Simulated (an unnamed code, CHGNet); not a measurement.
**SrSnO₃ (I4/mcm, No. 140, 10 atoms in the primitive cell; a and c are those of the conventional body-centred cell; start mp-12867; a measured phase of this formula has another space group): properties by level of theory**

| level (code) | lattice constant a (Å) | c axis length (Å) |
|---|---|---|
| CHGNet-r²SCAN | 5.683 | [?] |
| PBE (unnamed code) | 5.734 | [?] |
| r²SCAN (unnamed code) | [?] | 8.225 |
| r²SCAN+rVV10 (unnamed code) | [?] | 8.209 |

### Question
Fill in the missing entries.

### Answer

- CHGNet-r²SCAN, c axis length (Å): 8.246
- PBE (unnamed code), c axis length (Å): 8.336
- r²SCAN (unnamed code), lattice constant a (Å): 5.675
- r²SCAN+rVV10 (unnamed code), lattice constant a (Å): 5.656

Caveats: the relaxation could not lower the start's symmetry, so the cell can be a saddle point above a distorted one (CHGNet-r²SCAN, PBE, r²SCAN, r²SCAN+rVV10). The unnamed code's density-functional and Hartree–Fock values are scalar-relativistic unless marked +SOC, with PAW data made under PBE.

The computed numbers hold no vibrational or temperature effects.

A start named mp-… is a Materials Project structure, which need not be a measured phase.
